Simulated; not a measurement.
The starting structures come from a database of crystals and need not be the phases stable at ambient conditions.

 Where the default PAW files enter, the runs use the earlier of the program's two default sets.

Input:

```xyz
12
Lattice="7.3762 0.0000 0.0000 -3.6881 6.3880 0.0000 3.6881 2.1293 6.0227" Properties=species:S:1:pos:R:3 pbc="T T T"
Sn     1.8441     7.4527     5.2698
Sn     5.5322     7.4527     5.2698
Sn     3.6881     4.2587     5.2698
Sn     3.6881     6.3880     2.2585
S      5.5763     1.0392     0.7348
S      1.8882     5.3488     3.7822
S      3.6881     4.3096     0.7348
S      0.0000     4.2587     0.6988
S      3.6881     2.1293     3.8182
S      7.3762     2.0784     3.7822
S      1.8000     1.0392     0.7348
S      5.4881     5.3488     3.7822
```

Space group of this cell: Fd-3m. The cell is taken as given; by PBEsol its mean pressure is -0.6 GPa.

Calculation: PBEsol (plane waves, PAW).

The current runs along the normal of the first two printed vectors; no spin-orbit coupling. Scaled by the factor s: both lengths across the current (ions clamped). Meshes 6×6×6 and 6×6 across the current in all rows.

```
s     mean pressure (GPa)  slowest mid-gap decay constant κ (1/Å)
----  -------------------  --------------------------------------
0.98                  2.7                                       ?
1.00                 -0.6                                   0.144
1.02                 -3.3                                   0.127
```

### Question
Take the slope of the slowest mid-gap decay constant κ against ln s from the two given rows, extrapolate to s = 0.98, and say what the run there gives.

### Answer
Slope = (0.127 − 0.144) / ln 1.02 = -0.858 1/Å. The line gives 0.144 + (-0.858) × ln 0.98 = 0.161 1/Å. The run gives 0.160 1/Å, close to the line.
